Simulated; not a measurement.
## PbI2, stacking variants

The reference is PbI₂ in the CdI2 type structure (space group P-3m1, No. 164).

Space group P-3m1 (No. 164); a = b = 4.5599 Å, c = 7.0539 Å, α = β = 90.00°, γ = 120.00°

```tsv
atom	site	symmetry	x	y	z
Pb	1a	-3m.	0.0000	0.0000	0.0000
I	2d	3m.	0.3333	0.6667	0.2667
```

Each stacking is fully relaxed; shifts [u, v] are in units of the layer's in-plane vectors (at 120° in hexagonal layers), while a₁, a₂ are such vectors taken at 60°.

Computed with Kohn–Sham DFT with the r2SCAN+rVV10 functional, run with PAW and 500 eV plane waves, spin-orbit coupling left out.

Candidates:
(a) two layers a cell, second turned by 180° and shifted by [0, 0], start P6_3/mmc
(b) one layer a cell, next layer shifted by 2(a₁+a₂)/3, in the sense that puts iodine directly over iodine across the gap, start R-3m
(c) two layers a cell, second shifted by (a₁+a₂)/3, start P-3m1
(d) two layers a cell, second turned by 180° and shifted by (a₁+a₂)/3, start P6_3mc

For the base:

| Property | Result |
|---|---|
| Volume per atom | 42.34 Å³ |

**Question.** Order them by volume per atom, lowest first.

**Answer.** (d) two layers a cell, second turned by 180° and shifted by (a₁+a₂)/3, start P6_3mc (42.40 Å³), (c) two layers a cell, second shifted by (a₁+a₂)/3, start P-3m1 (44.86 Å³), (b) one layer a cell, next layer shifted by 2(a₁+a₂)/3, start R-3m (47.10 Å³), (a) two layers a cell, second turned by 180° and shifted by [0, 0], start P6_3/mmc (47.15 Å³). The last two, (b) and (a), are practically tied.

Relaxations keep the symmetry of their start, so a distortion to a lower symmetry or another phase is not found.
